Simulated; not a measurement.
Carrier properties of BaTiO₃ (Pm-3m)

Here is the system:

```
BaTiO3
1.0
    3.96987     0.00000     0.00000
    0.00000     3.96987     0.00000
    0.00000     0.00000     3.96987
Ba Ti O
1 1 3
Cartesian
  1.98493   1.98493   1.98493
  0.00000   0.00000   0.00000
  1.98493   0.00000   0.00000
  0.00000   1.98493   0.00000
  0.00000   0.00000   1.98493
```

These are r2SCAN, rigid bands (plane waves, PAW, scalar-relativistic) values and carry that method's errors. Condition of this run: functional r2SCAN on the same cell. Cell: cell and atoms relaxed with PBEsol.

```yaml
band_gap: 2.22 eV
electron conductivity mass (300 K, dilute): 0.72 mₑ
hole conductivity mass (300 K, dilute): 1.92 mₑ
effective density of states N_c (300 K): 1.1e20 cm⁻³
effective density of states N_v (300 K): 4.4e20 cm⁻³
density_of_states_mass_electrons: 2.6 mₑ
density_of_states_mass_holes: 6.7 mₑ
Seebeck coefficient, n-type 1e19 cm⁻³, 300 K: -421 μV/K
best n-type power factor at 300 K for τ = 10 fs (best axis; densities from 1e16 to 1e21 cm⁻³ tried, whether or not they can be reached): 27 μW/(cm·K²) at 3e20 cm⁻³
Seebeck coefficient, p-type 1e19 cm⁻³, 300 K: 546 μV/K
```

Rigid bands; masses and Seebeck coefficients take one relaxation time τ for all states and one kind of carrier; polarons and phonon drag are left out. Spin-orbit coupling is left out; where it splits the top of the valence band, N_v and the p-type Seebeck coefficient come out somewhat high without it. Geometry: cell and atoms relaxed with PBEsol.

BaTiO3 (Pm-3m) is not the form stable at room temperature and pressure; it is a metastable, high-pressure, high- or low-temperature or hypothetical form.
